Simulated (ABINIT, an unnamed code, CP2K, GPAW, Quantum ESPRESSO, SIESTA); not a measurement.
**Code comparison for Sr (Fm-3m, 1 atom in the cell)**

Relaxation of cell and atoms.

```yaml
crystal:
  lattice:
    - [0.00000, 3.03361, 3.03361]
    - [3.03361, 0.00000, 3.03361]
    - [3.03361, 3.03361, 0.00000]
  atoms:
    - { symbol: Sr, position: [0.00000, 0.00000, 0.00000] }
```

Shared settings, as the unnamed code writes them: kpoints.mp_grid.grid = 8 8 8; scf.occupations.method = fermi_dirac; scf.occupations.width = 0.1 eV. Potentials and cutoffs stand in the table.

| code | model | final volume (Å³/atom) | cutoff |
|---|---|---|---|
| unnamed code | PBE, PAW files | 55.02 | default |
| CP2K | PBE, GPW, DZVP-MOLOPT-SR-GTH basis, GTH-PBE potentials (GTH_POTENTIALS) | 56.41 | grid 500 Ry |
| Quantum ESPRESSO | PBE, PSlibrary PAW (PBE) pseudopotentials | 55.14 | 45 Ry |
| SIESTA | GGA PBE, numerical atomic orbitals DZP, PseudoDojo PBE standard norm-conserving potentials (rewritten from UPF to PSML) | 64.34 | grid 350 Ry |
| ABINIT | PBE, norm-conserving pseudopotentials (PseudoDojo nc-sr-05 PBE standard) | 55.02 | 925 eV |
| GPAW | PBE, GPAW PAW datasets PBE (gpaw-data 1.0.1) | 55.15 | 550 eV |

The spread over the programs that give each value: final volume within 9.32 Å³/atom. Nearly all of it comes from SIESTA's run, whose 64.34 Å³/atom lies far above the other five (55.02 to 56.41) and shouldn't be taken as PBE's volume for Sr.

CP2K and SIESTA use small atom-centred bases, whose incompleteness enters pressures, forces and empty levels differently from a plane-wave cutoff. The programs treat the finite-basis stress differently while the cell relaxes: the unnamed code adds an estimate of it, ABINIT smooths its cutoff (ecutsm).

The starting cell comes from a database of computed structures (which also holds hypothetical and non-ambient phases and stackings), without a prior relaxation at this level.

Keys are those of the unnamed code.
